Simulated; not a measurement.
Base system: BP in the zinc blende structure (space group F-43m, No. 216; a = 4.5484 Å). Axes: x, y, z lie along the cube axes.

Computed with PBE (plane waves to 420 eV, PAW, no spin-orbit coupling).

Before the change:

```
Quantity                             Value
---------------------  -------------------
Band gap                           1.25 eV
Valence-band top at Γ  0.00, 0.00, 0.00 eV
Pressure                          0.1 kbar
Smallest direct gap                3.39 eV
Volume per atom                   11.76 Å³
```

Perturbation: compressive biaxial strain of 3.00 % in the plane normal to [001], as in epitaxy on a mismatched substrate; the out-of-plane cell vector and the atoms relax.

Problem. Predict the new band gap, valence-band top at Γ, pressure, smallest direct gap and volume per atom.

Solution. The band gap falls by 0.40 eV to 0.85 eV; the valence-band top at Γ (three highest levels, from the VBM) changes from 0.00, 0.00, 0.00 eV to 0.00, 0.00, -0.46 eV; the pressure (mean of the normal stresses, compression positive) rises by 84.7 kbar to 84.8 kbar; the smallest direct gap decreases by 0.147 eV to 3.25 eV; the volume per atom decreases by 0.55 Å³ (11.76 Å³ → 11.21 Å³).

Whether these cells are dynamically stable was not tested.

The program is a code for electronic structure.
